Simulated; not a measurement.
Consider PbI$_{2}$ in the CdI2 type structure (space group P-3m1, No. 164; a = 4.5590 Å, c = 6.9727 Å).

(Cell as relaxed with PBE-D3(BJ).)

Levels (PAW): PBE-D3(BJ) (420 eV, no spin-orbit coupling); PBEsol-D3(BJ) (420 eV, scalar-relativistic without spin-orbit coupling).

Each level relaxes its own structure.

```tsv
quantity	PBE-D3(BJ)	PBEsol-D3(BJ)
volume per atom	41.84 Å³	38.35 Å³
lattice parameter a	4.559 Å	4.439 Å
lattice parameter c	6.973 Å	6.741 Å
band gap	2.18 eV	1.92 eV
gap character	direct at A	direct at A
electron mass	1.0 mₑ along k, 0.23 mₑ across	0.78 mₑ along k, 0.21 mₑ across
hole mass	0.59 mₑ along k, 0.74 mₑ across	0.44 mₑ along k, 0.40 mₑ across
```

PBE-D3(BJ)'s volume per atom lies 3.49 Å³ above PBEsol-D3(BJ)'s (9.1 %); PBE-D3(BJ)'s lattice parameter a lies 0.120 Å above PBEsol-D3(BJ)'s (2.7 %); PBE-D3(BJ)'s lattice parameter c lies 0.2313 Å above PBEsol-D3(BJ)'s (3.4 %); PBE-D3(BJ)'s band gap lies 0.26 eV above PBEsol-D3(BJ)'s; the two agree on the gap character. Neither level is exact; PBEsol-D3(BJ) is the comparison here, not a measurement.

Spin-orbit coupling, missing from the scalar runs, can matter with I and Pb. Masses are band curvatures over ±0.01 Å⁻¹ around the edge. Along k means along the line from Γ to the band edge. Stability against distortions was not tested.
